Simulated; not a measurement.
Here is the system:

```xyz
2
Lattice="0.0000 3.1089 3.2022 3.1089 0.0000 3.2022 3.1089 3.1089 0.0000" Properties=species:S:1:pos:R:3 pbc="T T T"
Pb     0.0000     0.0000     0.0000
Se     3.1089     3.1089     3.2022
```

No spin polarisation.

Level of theory: plane-wave PAW DFT at the PBE level (unnamed code 420 eV), scalar-relativistic without spin-orbit coupling. Γ-centred 9×9×9 mesh, Fermi–Dirac width 0.05 eV.

Predict the gap character, band gap and stress.

The gap character is direct at N and the band gap is 0.50 eV. The stress (xx, yy, zz, yz, xz, xy; compression positive) comes out as (-0.37, -0.37, -2.84, 0.00, 0.00, 0.00) GPa.

Spin-orbit coupling, missing from the scalar runs, can matter with Pb. The cells carry an imposed strain or load. No phonon test of stability was made. The cell was made from PbSe in the rock salt structure (space group Fm-3m, No. 225) by this change: uniaxial strain ε_zz = +3.00 %.
